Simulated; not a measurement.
Cost and result by functional for the surface energy of the (0001) surface of hexagonal La2O3 in its 1x1 cell (cut with top plane O, bottom plane O), outermost plane spacing 0.66 Å in the ideal cut, in the program (plane waves, PAW). Single points on the PBE structure, on one kind of machine; costs are rough ratios of the slab run's core time (references not counted) to the cheapest single point. r2SCAN's cost holds its higher cutoff (500 against 420 eV). Differences are taken against HSE06 for comparison alone: no measured value is at hand, so the table doesn't rank accuracy. HSE06 ran on a coarser k-mesh, which lowers its cost and carries part of its shift.

Slab: 10 atoms, La4O6, 10.6 Å thick at the start; k 8x8x1, smearing 0.025 eV, dipole-corrected; all atoms relaxed; start symmetry kept, larger cells not searched; no spin, no spin-orbit, no U. These notes are the PBE run's.

```
functional                     relative cost  surface energy (J/m²)  less HSE06 (J/m²)
-----------------------------  -------------  ---------------------  -----------------
LDA                                        1                   0.97               0.23
RPBE                                       1                   0.46              -0.28
PBEsol                                     1                   0.80               0.06
r2SCAN                                     2                   0.81               0.07
HSE06                                     20                   0.74               0.00
PBE (the relaxed run's value)              –                   0.64              -0.10
```

The values span 0.51 J/m², while the single points' costs differ by a factor of roughly 20. Differences are of unrounded values.

The program is a code for electronic structure.
